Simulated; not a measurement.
The parent structure is MoSe2 in the 2H-MoS2 type structure (space group P6_3/mmc, No. 194; a = 3.2278 Å, c = 12.3469 Å; layered, stacked along the Cartesian z axis). Axes: x lies along a and z along c of the hexagonal cell.

Modification: biaxial strain +2.14 %, plane normal [001] (Cartesian); in-plane vectors clamped, the third vector and the atoms free.

Levels (PAW): PBEsol-D3(BJ) (420 eV, no SOC); PBEsol+SOC (420 eV, spin-orbit coupling included).

The geometry is relaxed with PBEsol-D3(BJ).

| Property | Result |
|---|---|
| PBEsol-D3(BJ) lowest conduction level above the VBM at special points | K 0.80 eV; H 0.81 eV; M 1.21 eV; L 1.25 eV |
| PBEsol-D3(BJ) valence-band top at Γ | 0.00, -0.42, -1.32 eV |
| PBEsol-D3(BJ) electron mass | 0.45, 0.48, 0.68 mₑ (off the special points) |

With PBEsol+SOC at the same geometry, the lowest conduction level above the VBM at special points becomes K 0.78 eV; H 0.78 eV; M 1.20 eV; L 1.23 eV (PBEsol-D3(BJ): K 0.80 eV; H 0.81 eV; M 1.21 eV; L 1.25 eV); the hole mass (principal values) comes out as 0.49, 0.49, 2.9 mₑ (at Γ); the valence-band top at Γ (three highest Kramers pairs, from the VBM) changes from 0.00, -0.42, -1.32 eV to 0.00, -0.44, -1.31 eV; the electron mass (principal values) changes from 0.45, 0.48, 0.68 mₑ (off the special points) to 0.45, 0.49, 0.68 mₑ (off the special points).

Single points use the geometry relaxed with PBEsol-D3(BJ). The spin-orbit shifts are approximate. Band values are those at the edges of the band gap. Effective masses come from finite differences of ±0.01 Å⁻¹. Whether these cells are dynamically stable was not tested. No dispersion term is included in some or all runs, though the crystal is layered or molecular.
